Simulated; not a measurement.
Start from Mg2Si (space group Fm-3m, No. 225; a = 6.3397 Å).

All numbers come from r2SCAN/PAW, no spin-orbit coupling, earlier PAW set.

Base values:

| Item | Value |
|---|---|
| Hole mass | 0.17, 0.34, 0.34 mₑ (at Γ) |
| Band gap | 0.45 eV |

The change: every lattice vector is stretched by 5.93 %, atoms relaxed at fixed cell.

Task: What does the calculation give for the hole mass, band gap and energy relative to the base after the change?

Result: The hole mass (degenerate bands, along [100]) changes from 0.17, 0.34, 0.34 mₑ (at Γ) to 0.11, 0.35, 0.35 mₑ (at Γ); the band gap increases by 0.05 eV (0.45 eV → 0.50 eV); the energy increases by 103 meV/atom.

The cells carry an imposed strain or load. Effective masses come from finite differences of ±0.01 Å⁻¹. Whether these cells are dynamically stable was not tested.
